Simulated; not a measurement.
Consider InSb in the zinc blende structure (space group F-43m, No. 216; a = 6.519 Å). Axes: x, y, z lie along the cube axes.

Calculations: PBEsol (PAW; 420 eV plane waves; no spin-orbit coupling).

It is then changed as follows: a pure shear with ε_xy = ε_yx = 0.0200, atoms relaxed at fixed cell.

**Question.** What happens to the valley order?

**Answer.** The valley order (the lowest conduction-band minima on the path, energy above the VBM, named in the base's zone) is Γ 0.01 eV; L along [1-1-1] 0.15 eV; L along [111] 0.47 eV; X along [001] 0.90 eV. The Γ entry is not the s-like conduction valley of real InSb, which is a semiconductor. At this level the unstrained crystal has no gap, and its s-like level at Γ lies below the p-like triplet; the shear splits that triplet, and its upper level becomes the conduction-band minimum.

**Question.** Estimate the effect on the largest internal atomic displacement.

**Answer.** The largest internal atomic displacement is 0.022 Å.

**Question.** Estimate the effect on the energy relative to the base.

**Answer.** The energy increases by 4.7 meV/atom.

With Sb present, leaving out spin-orbit coupling can change the band edges. The cells carry an imposed strain or load. Stability against distortions was not tested. All final runs are without spin polarisation.
